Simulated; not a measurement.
**Zr: alloy series**

Base system: Zr in the hcp (Mg type) structure (space group P6_3/mmc, No. 194).

```yaml
crystal:
  lattice:
    - [3.24602, 0.00000, 0.00000]
    - [-1.62301, 2.81113, 0.00000]
    - [0.00000, 0.00000, 5.15071]
  atoms:
    - { symbol: Zr, position: [0.33333, 0.66667, 0.75000] }
    - { symbol: Zr, position: [0.66667, 0.33333, 0.25000] }
```

The other end (x = 1) is Hf in the hcp (Mg type) structure (space group P6_3/mmc, No. 194): 22.35 Å³/atom, gap zero.

Hf replaces a fraction x of Zr; each row is one arrangement (x, atoms in the cell, starting space group or random), fully relaxed.

Calculations: unnamed code, r2SCAN, PAW, cutoff 500 eV, spin-orbit coupling left out.

```csv
Hf fraction x,volume per atom (Å³/atom)
0,23.500
"0.375 (Amm2, 8 atoms)",23.071
"0.375 (Pmm2, 8 atoms)",23.067
"0.625 (Pm, 8 atoms)",22.778
"0.667 (C2/m, 6 atoms)",?
1,22.351
```

Q: Fit V(x) = (1 − x) V(0) + x V(1) − b x(1 − x) with the ends held (b = 0 is Vegard's rule) to the rows shown and predict the withheld row.

A: Least squares on the printed values gives b = 0.01 Å³/atom, against 22.734 Å³/atom from the straight line alone (largest residual 0.003 Å³/atom); this predicts 22.732 Å³/atom, and the run gives 22.734 Å³/atom, 0.002 higher.

Each cell is one ordered arrangement of few atoms, which overstates ordering effects compared with a random alloy. Whether these cells are dynamically stable was not tested. All final runs are without spin polarisation.
